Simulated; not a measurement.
# SnClF, response to strain

The parent structure is SnClF (space group Pnma, No. 62; a = 6.139 Å, b = 4.287 Å, c = 10.008 Å). Axes: x, y, z lie along a, b, c of the conventional cell.

Strains are applied to the cell and any free atomic positions relax.

Level of theory: DFT with PBEsol, PAW potentials and a 420 eV plane-wave cutoff, no spin-orbit coupling, earlier PAW set.

Notes on the quantities. pressure: mean of the normal stresses, compression positive.

```csv
change,pressure,gap character,electron mass
base,0.00 GPa,direct at Y–Γ (33 % along),"0.51 mₑ along a, 0.48 mₑ along b, 1.5 mₑ along c (off the special points)"
isotropic strain +4.56 %,…,…,"0.56 mₑ along a, 0.45 mₑ along b, 1.2 mₑ along c (off the special points)"
uniaxial strain ε_xx = −1.72 %,0.37 GPa,direct at Y–Γ (33 % along),"0.51 mₑ along x, 0.48 mₑ along y, 1.5 mₑ along z (off the special points)"
uniaxial strain ε_yy = +2.80 %,-0.67 GPa,direct at Y–Γ (33 % along),"0.52 mₑ along x, 0.47 mₑ along y, 1.2 mₑ along z (off the special points)"
tensor shear ε_xz = −1.15 %,0.00 GPa,direct at Γ–Z (67 % along),"0.51 mₑ along x, 0.48 mₑ along y, 1.4 mₑ along z (off the special points)"
tensor shear ε_xy = −0.97 %,0.02 GPa,direct at Y₂–Γ (33 % along),"0.52 mₑ along x, 0.47 mₑ along y, 1.4 mₑ along z (off the special points)"
tensor shear ε_xz = −3.37 %,0.04 GPa,direct at Γ–Z (67 % along),"1.4 mₑ along z, 0.49 mₑ across (off the special points)"
```

Q: What belongs in the blanks?

A: 
- isotropic strain +4.56 %, pressure: -1.65 GPa
- isotropic strain +4.56 %, gap character: indirect, Γ → Y–Γ (33 % along)

Effective masses come from finite differences of ±0.01 Å⁻¹. Stability against distortions was not tested. k-point labels follow each cell's own Brillouin zone.
